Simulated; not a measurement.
**4 layers of antimonene, started at antiparallel, shifted by (2/3,1/3) (facing atoms over hollows or bridges; antimonene a predicted or substrate-bound sheet, here free)**

Values marked by level come from PBE+D3(BJ) (plane waves to 420 eV, PAW); PBE+D3(BJ) with spin-orbit coupling (plane waves to 420 eV, PAW). Geometries and values that name no level are of the first. Values not marked SOC have no spin–orbit coupling. Its k-point mesh 9×9×1, Fermi–Dirac width 0.01 eV. A dipole correction is on. Only the atoms were relaxed: the cell was held fixed, so the in-plane lattice constant is not the relaxed one of this four-layer stack, and the spacings and bands hold for that fixed cell.

The gap between facing atomic planes comes out as 2.67, 2.67, 2.68 Å. The step of the vacuum level across the stack (top less bottom) is +0.12 eV, the PBE gap over the mesh and listed points off it is closed and the PBE+SOC gap at the same geometry is closed too.

```
CELL_PARAMETERS angstrom
      4.06908     0.00000     0.00000
     -2.03454     3.52392     0.00000
      0.00000     0.00000    34.61000
ATOMIC_POSITIONS crystal
  Sb 0.33333 0.66667 0.28830
  Sb 0.66667 0.33333 0.33644
  Sb 0.33333 0.66667 0.41344
  Sb 0.00000 0.00000 0.46144
  Sb 0.33333 0.66667 0.53858
  Sb 0.66667 0.33333 0.58650
  Sb 0.33333 0.66667 0.66382
  Sb 0.00000 0.00000 0.71147
```
